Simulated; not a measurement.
# Brucite Mg(OH)2 (model structure): equilibrium volume per atom by level of theory

No measured value is used here.

Q: Put these levels in order of the equilibrium volume per atom that they give for brucite Mg(OH)2 (model structure), smallest first: HSE06, LDA, PBE, PBE-D3(BJ), r²SCAN+rVV10.

A: LDA (7.39 Å³/atom), r²SCAN+rVV10 (7.84 Å³/atom), PBE-D3(BJ) (7.97 Å³/atom), HSE06 (8.24 Å³/atom), PBE (8.52 Å³/atom)

K meshes differ between the levels. The program's density-functional and Hartree–Fock values are scalar-relativistic unless marked +SOC, with PAW data made under PBE.

A model structure was made by putting elements into a prototype or built by hand; it is no filed structure, need not be a known phase, and can be a saddle point held by its symmetry.
